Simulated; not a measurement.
## Ag, response to strain

Start from Ag in the fcc (Cu type) structure (space group Fm-3m, No. 225; relaxed with 0.1 eV smearing).

```
Ag
1.0
    0.00000     2.05214     2.05214
    2.05214     0.00000     2.05214
    2.05214     2.05214     0.00000
Ag
1
Direct
  0.00000   0.00000   0.00000
```

Cartesian axes are those of the cell as printed.

Strains are applied to the cell and any free atomic positions relax; under biaxial strain the out-of-plane vector relaxes too.

Calculations: DFT with r2SCAN, PAW potentials and a 500 eV plane-wave cutoff, no spin-orbit coupling.

Candidates:
(a) biaxial strain +2.00 %, plane normal [001], relaxed out of plane
(b) biaxial strain +1.00 %, plane normal [001], relaxed out of plane
(c) biaxial strain +2.50 %, plane normal [001], relaxed out of plane
(d) biaxial strain +1.50 %, plane normal [001], relaxed out of plane
(e) biaxial strain +3.00 %, plane normal [001], relaxed out of plane

Notes on the quantities. energy relative to the base: free energy F.

Task: Order them by energy relative to the base, highest first.

Result: (e) biaxial strain +3.00 %, plane normal [001], relaxed out of plane (+5.7 meV/atom), (c) biaxial strain +2.50 %, plane normal [001], relaxed out of plane (+4.1 meV/atom), (a) biaxial strain +2.00 %, plane normal [001], relaxed out of plane (+2.8 meV/atom), (d) biaxial strain +1.50 %, plane normal [001], relaxed out of plane (+1.6 meV/atom), (b) biaxial strain +1.00 %, plane normal [001], relaxed out of plane (+0.8 meV/atom)

Stability against distortions was not tested.
